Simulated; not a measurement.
A zone-centre phonon calculation of Cu2Se (F-43m, 3 atoms in the cell) with the program.

Computed with LDA (PW92), default PAW files made with PBE (plane waves).

```
Cu2Se
1.0
    0.00000     2.90673     2.90673
    2.90673     0.00000     2.90673
    2.90673     2.90673     0.00000
Cu Se
2 1
Direct
  0.50000   0.50000   0.50000
  0.25000   0.25000   0.25000
  0.00000   0.00000   0.00000
```

Reference input (self-consistent single point, DFT, LDA (PW92), plane waves, default PAW files made with PBE): basis.ecutwfc = 420 eV; kpoints.mp_grid.grid = 10 10 10; hamiltonian.xc = lda; hamiltonian.pseudopotentials = {kind: paw} (the program's default PAW files); scf.occupations.method = gaussian; scf.occupations.width = 0.1 eV. This run's input differs from it in these lines:

Input:
```diff
@@ -11,3 +11,3 @@
 basis:
-  ecutwfc: 420.0
+  ecutwfc: 505.0
 kpoints:
@@ -19,6 +19,4 @@
   occupations: { method: gaussian, width: 0.1 }
-output:
-  forces: true
-  eigenvalues: true
-  stress: true
+phonons:
+  method: dfpt
```

The program printed (abridged):

```
SCF iter   1: F=—  HF=-18494.413526 eV  |F-HF|=—  |Δ(HF+E_count)|=         —  Δρ=1.51e-2  dr2=5.40e-2  ethr=1.77e-3  ⟨swp⟩=5.0  Hψ=11732  notcnv=0  defer=6
all-band conjugate gradients solve this SCF's bands
preconditioner: auto → Kerker (q_TF=auto, 2.772 Å⁻¹)
SCF iter   2: F=—  HF=-18494.409772 eV  |F-HF|=—  |Δ(HF+E_count)|=   3.75e-3  Δρ=1.00e-2  dr2=3.61e-2  ethr=1.00e-4  ⟨swp⟩=2.0  Hψ=7408  notcnv=0  defer=140
   [... lines left out ...]
SCF iter  11: F=—  HF=-18494.398372 eV  |F-HF|=—  |Δ(HF+E_count)|=  5.02e-10  Δρ=1.54e-6  dr2=9.23e-10  ethr=1.76e-11  ⟨swp⟩=2.0  Hψ=4516  notcnv=0  defer=139
SCF iter  12: F=—  HF=-18494.398372 eV  |F-HF|=—  |Δ(HF+E_count)|=  7.64e-10  Δρ=3.57e-6  dr2=3.52e-9  ethr=1.71e-12  ⟨swp⟩=2.0  Hψ=5988  notcnv=0  defer=139
SCF iter  13: F=—  HF=-18494.398372 eV  |F-HF|=—  |Δ(HF+E_count)|=  9.75e-10  Δρ=4.91e-7  dr2=9.49e-11  ethr=1.71e-12  ⟨swp⟩=2.0  Hψ=5986  notcnv=0  defer=139
SCF iter  14: F=-18494.398372 eV  HF=-18494.398372 eV  |F-HF|=3.64e-12  |Δ(HF+E_count)|=  1.46e-11  Δρ=1.21e-7  dr2=5.38e-12  ethr=1.00e-12  ⟨swp⟩=7.5  Hψ=16893  notcnv=0
SCF 1 converged in 14 iterations: F = -18494.398372 eV  dr2 = 5.38e-12
DFPT response loops at Γ: preconditioner auto → Kerker (q_TF=auto, 2.772 Å⁻¹) (partly filled bands, converged f_vac=0.069) …
Free energy (F): -18494.398372 eV
Internal energy: -18494.395900 eV  (E = F + TS)
E sigma→0 (E₀):  -18494.397136 eV
Entropy (-TS):   -0.002472 eV (-0.824 meV/atom)
Fermi energy:    12.052254 eV
--- Phonons (Γ-DFPT): 3 representative perturbations + reference, on 102 of 1000 k-points (Σ response iterations 9) ---
  k mesh reduced under 8 symmetry operations, with k and −k counted as one. Each operation leaves every solved displacement unchanged or reverses it
  ASR residual: 7.004e-5 → 0.000e0 eV/Å²; symmetrization residual: 9.907e-6 eV/Å²
  ASR residual per site (eV/Å²): 7.00e-5 1.79e-5 3.29e-5
  Γ frequencies (cm⁻¹): -20.19 -20.19 -20.19 0.00 0.00 0.00 146.34 146.34 146.34
  non-analytic LO–TO correction: not included (Born effective charges unavailable; polar crystals: no LO–TO splitting at Γ)
```

The run converged in 14 iterations. 

Summary of the result:
| Property | Value |
|---|---|
| Free energy E − TS (on the zero of these files) | -18494.3984 eV |
| Fermi level (on the code's own zero) | 12.05 eV |
| Zone-centre frequencies (cm⁻¹; negative means imaginary) | -20, -20, -20, 0, 0, 0, 146, 146, 146 |

The starting cell comes from a database of computed structures (which also holds hypothetical and non-ambient phases and stackings), without a prior relaxation at this level. Its lattice was rescaled by up to half a per cent. With LDA this cell is under a tension of about 9 GPa, so the frequencies, the imaginary ones included, are those of a stretched crystal and not of one at its LDA equilibrium volume. Spin polarisation is off.

Cost on one core of a shared machine: roughly 80 s.
